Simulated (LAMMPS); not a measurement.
One boundary with several potentials: a symmetric tilt boundary about [111] in Ni (fcc), boundary plane (41-5) of one grain on (14-5) of the other, Σ7.

Models:
- EAM-type CuNi.eam.alloy: classical force field (static), pair style eam/alloy, file CuNi.eam.alloy (LAMMPS); Onat and Durukanoglu, J Phys Cond Matt, 26, 035404 (2014)
- EAM-type NiAlH_jea.eam.alloy: classical force field (static), pair style eam/alloy, file NiAlH_jea.eam.alloy (LAMMPS); Moody and Baskes, Modell Sim Mater Sci Eng, 3, 289-307 (1995)
- EAM-type smf7: classical force field (static), pair style eam, the elements' _smf7.eam files (smf7) (LAMMPS); Foiles, Phys Rev B 32, 7685 (1985)
- EAM-type universal-3 set of Foiles, Baskes and Daw: classical force field (static), pair style eam, the elements' _u3.eam files (universal-3 set of Foiles, Baskes and Daw) (LAMMPS); Foiles et al, Phys Rev B, 33, 7983 (1986)

| potential | energy | excess volume | lattice constant |
|---|---|---|---|
| EAM-type CuNi.eam.alloy | 1.15 J/m² | 0.24 Å | 3.520 Å |
| EAM-type NiAlH_jea.eam.alloy | 1.12 J/m² | 0.36 Å | 3.520 Å |
| EAM-type smf7 | 1.35 J/m² | 0.17 Å | 3.520 Å |
| EAM-type universal-3 set of Foiles, Baskes and Daw | 1.29 J/m² | 0.19 Å | 3.520 Å |
